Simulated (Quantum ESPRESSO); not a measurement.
# A self-consistent single point of BaGaSnH (P3m1, 4 atoms in the cell) with Quantum ESPRESSO

Method of the run: PBEsol, GBRV 1.5 ultrasoft (PBESOL) pseudopotentials (plane waves; Quantum ESPRESSO 7.5).

Input as run:

```fortran
&control
 calculation = 'scf'
 prefix = 'bagasnh'
 outdir = './tmp'
 pseudo_dir = './'
 tprnfor = .true.
 tstress = .true.
/
&system
 ibrav = 4
 celldm(1) = 8.71039072
 celldm(3) = 1.1711177057
 nat = 4
 ntyp = 4
 ecutwfc = 50
 ecutrho = 250
 occupations = 'smearing'
 smearing = 'gauss'
 degauss = 0.0073499
/
&electrons
 conv_thr = 1.0d-9
 mixing_beta = 0.3
/
ATOMIC_SPECIES
Ba   137.3270  ba_pbesol_v1.uspp.F.UPF
Ga    69.7230  ga_pbesol_v1.4.uspp.F.UPF
Sn   118.7100  sn_pbesol_v1.4.uspp.F.UPF
H      1.0080  h_pbesol_v1.4.uspp.F.UPF
ATOMIC_POSITIONS crystal
Ba    0.33333333    0.66666667    0.99985000
Ga    0.00000000    0.00000000    0.41329000
Sn    0.66666667    0.33333333    0.54075000
H     0.00000000    0.00000000    0.08981000
K_POINTS automatic
7 7 5  0 0 0
```

Output, abridged:

```
     G-vector sticks info
     --------------------
     sticks:   dense  smooth     PW     G-vecs:    dense   smooth      PW
     Sum        1285    1039    301                44703    32007    4885

     bravais-lattice index     =            4
     lattice parameter (alat)  =       8.7104  a.u.
     unit-cell volume          =     670.2612 (a.u.)^3
     number of atoms/cell      =            4
     number of atomic types    =            4
     number of electrons       =        44.00
     number of Kohn-Sham states=           26
     kinetic-energy cutoff     =      50.0000  Ry
     charge density cutoff     =     250.0000  Ry
     scf convergence threshold =      1.0E-09
     mixing beta               =       0.3000
     number of iterations used =            8  plain     mixing
     Exchange-correlation= SLA  PW   PSX  PSC
                           (   1   4  10   8   0   0   0)

     crystal axes: (cart. coord. in units of alat)
               a(1) = (   1.000000   0.000000   0.000000 )
               a(2) = (  -0.500000   0.866025   0.000000 )
               a(3) = (   0.000000   0.000000   1.171118 )

     reciprocal axes: (cart. coord. in units 2 pi/alat)
               b(1) = (  1.000000  0.577350 -0.000000 )
               b(2) = (  0.000000  1.154701  0.000000 )
               b(3) = (  0.000000 -0.000000  0.853885 )

     ./ba_pbesol_v1.uspp.F.UPF
     Pseudo is Ultrasoft + core correction, Zval = 10.0
     Using radial grid of  907 points,  7 beta functions with:
     Q(r) pseudized with  6 coefficients,  rinner =    1.700   1.700   1.700
                                                       1.700   1.700   1.700
                                                       1.700

     ./ga_pbesol_v1.4.uspp.F.UPF
     Pseudo is Ultrasoft + core correction, Zval = 19.0
     Using radial grid of  871 points,  6 beta functions with:
     Q(r) pseudized with  8 coefficients,  rinner =    1.250   1.250   1.250
                                                       1.250   1.250

     ./sn_pbesol_v1.4.uspp.F.UPF
     Pseudo is Ultrasoft + core correction, Zval = 14.0
     Using radial grid of  891 points,  6 beta functions with:
     Q(r) pseudized with  8 coefficients,  rinner =    1.350   1.350   1.350
                                                       1.350   1.350

     ./h_pbesol_v1.4.uspp.F.UPF
     Pseudo is Ultrasoft, Zval =  1.0
     Using radial grid of  615 points,  2 beta functions with:
     Q(r) pseudized with  8 coefficients,  rinner =    0.700

     atomic species   valence    mass     pseudopotential
     Ba               10.00   137.32700     Ba( 1.00)
     Ga               19.00    69.72300     Ga( 1.00)
     Sn               14.00   118.71000     Sn( 1.00)
     H                 1.00     1.00800     H ( 1.00)

      6 Sym. Ops. (no inversion) found

   Cartesian axes

     site n.     atom                  positions (alat units)
         1        Ba     tau(   1) = (  -0.0000000   0.5773503   1.1709420  )
         2        Ga     tau(   2) = (   0.0000000   0.0000000   0.4840112  )
         3        Sn     tau(   3) = (   0.5000000   0.2886751   0.6332819  )
         4        H      tau(   4) = (   0.0000000   0.0000000   0.1051781  )

     number of k points=    32  Gaussian smearing, width (Ry)=  0.0073
                       cart. coord. in units 2pi/alat
        k(    1) = (   0.0000000   0.0000000   0.0000000), wk =   0.0081633
        k(    2) = (   0.0000000   0.0000000   0.1707770), wk =   0.0163265
        k(    3) = (   0.0000000   0.0000000   0.3415541), wk =   0.0163265
   [... 29 lines left out ...]

     Dense  grid:    44703 G-vectors     FFT dimensions: (  45,  45,  54)

     Smooth grid:    32007 G-vectors     FFT dimensions: (  40,  40,  45)

     Initial potential from superposition of free atoms

     starting charge      41.9861, renormalised to      44.0000

     negative rho (up, down):  1.017E-01 0.000E+00

     Self-consistent Calculation

     iteration #  1     ecut=    50.00 Ry     beta= 0.30
     Davidson diagonalization with overlap
     ethr =  1.00E-02,  avg # of iterations =  3.0

     negative rho (up, down):  9.477E-02 0.000E+00

     total energy              =    -640.09552818 Ry
     estimated scf accuracy    <      15.11440526 Ry

     iteration #  2     ecut=    50.00 Ry     beta= 0.30
     Davidson diagonalization with overlap
     ethr =  1.00E-02,  avg # of iterations =  3.0

     negative rho (up, down):  9.248E-02 0.000E+00

     total energy              =    -645.38348488 Ry
     estimated scf accuracy    <       1.54796180 Ry

     iteration #  3     ecut=    50.00 Ry     beta= 0.30
     Davidson diagonalization with overlap
     ethr =  3.52E-03,  avg # of iterations =  2.0

     negative rho (up, down):  8.996E-02 0.000E+00

     total energy              =    -645.30299627 Ry
     estimated scf accuracy    <       0.32028904 Ry

   [... 9 blocks of this kind left out ...]

     iteration # 13     ecut=    50.00 Ry     beta= 0.30
     Davidson diagonalization with overlap
     ethr =  1.19E-11,  avg # of iterations =  5.3

     negative rho (up, down):  8.834E-02 0.000E+00

     total energy              =    -645.38922706 Ry
     estimated scf accuracy    <          1.0E-09 Ry

     iteration # 14     ecut=    50.00 Ry     beta= 0.30
     Davidson diagonalization with overlap
     ethr =  2.31E-12,  avg # of iterations =  2.8

     negative rho (up, down):  8.834E-02 0.000E+00

     End of self-consistent calculation

          k = 0.0000 0.0000 0.0000 (  4019 PWs)   bands (ev):

   -85.7339 -85.7261 -85.7261 -19.4372 -12.3223 -12.3223 -12.2500 -12.2500
   -12.2357  -6.3221  -6.2718  -6.2718  -6.2396  -6.2396  -4.7544  -4.4963
    -4.4963  -0.7464   3.8908   7.1110   7.9089   7.9089   8.9176  11.4328
    11.4329  11.7087

          k = 0.0000 0.0000 0.1708 (  3989 PWs)   bands (ev):

   -85.7339 -85.7260 -85.7260 -19.4366 -12.3219 -12.3219 -12.2498 -12.2498
   -12.2356  -6.3212  -6.2716  -6.2716  -6.2399  -6.2399  -4.8115  -4.4944
    -4.4944  -0.5473   3.5321   7.3629   8.0489   8.0489   8.9896  10.6237
    10.6237  11.3300

   [... 30 blocks of this kind left out ...]

     the Fermi energy is     8.5464 ev

!    total energy              =    -645.38922706 Ry
     estimated scf accuracy    <          1.2E-10 Ry
     smearing contrib. (-TS)   =      -0.00000395 Ry
     internal energy E=F+TS    =    -645.38922311 Ry

     The total energy is F=E-TS. E is the sum of the following terms:
     one-electron contribution =    -518.79644467 Ry
     hartree contribution      =     278.55600265 Ry
     xc contribution           =    -118.81797114 Ry
     ewald contribution        =    -286.33080996 Ry

     convergence has been achieved in  14 iterations

     negative rho (up, down):  8.834E-02 0.000E+00

     Forces acting on atoms (cartesian axes, Ry/au):

     atom    1 type  1   force =     0.00000000    0.00000000    0.00052036
     atom    2 type  2   force =     0.00000000    0.00000000   -0.00008150
     atom    3 type  3   force =     0.00000000   -0.00000000   -0.00097450
     atom    4 type  4   force =     0.00000000    0.00000000    0.00053564

     Total force =     0.001230     Total SCF correction =     0.000027

     negative rho (up, down):  8.834E-02 0.000E+00
          total   stress  (Ry/bohr**3)                   (kbar)     P=      -30.67
  -0.00021577   0.00000000   0.00000000          -31.74        0.00        0.00
   0.00000000  -0.00021577   0.00000000            0.00      -31.74        0.00
   0.00000000   0.00000000  -0.00019386            0.00        0.00      -28.52

   JOB DONE.
```

The run converged in 14 iterations.

The starting cell comes from a database of computed structures (which also holds hypothetical and non-ambient phases and stackings), without a prior relaxation at this level. With a pressure of about -3 GPa the cell is away from its equilibrium volume at this level.

Cost on one core of a shared machine: roughly 70 s.
